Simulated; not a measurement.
For MoS2 (P6₃/mmc, No. 194; start mp-1018809) in the 2Ha stacking, with Mo directly above Mo in the next layer, unlike natural 2H molybdenite (Mo above S), LDA (plane waves, PAW) gives:

- lattice parameter a: 3.128 Å
- c axis length: 12.200 Å

### Question
What does PBEsol (PAW) give for the same quantities?

### Answer

- lattice constant a: 3.143 Å (goes up by 0.5 %)
- lattice parameter c: 13.041 Å (grows by 6.9 %)

Changes are worked out from the printed values.

Unless a cell is named, each level is at its own relaxed cell (LDA 17.23, PBEsol 18.59 Å³/atom).

Caveats: the relaxation could not lower the start's symmetry, so the cell can be a saddle point above a distorted one (LDA, PBEsol). The program's density-functional and Hartree–Fock values are scalar-relativistic unless marked +SOC, with PAW data made under PBE.

A start named mp-… is a Materials Project structure, which can be a computed phase never made.

The program is a first-principles code.
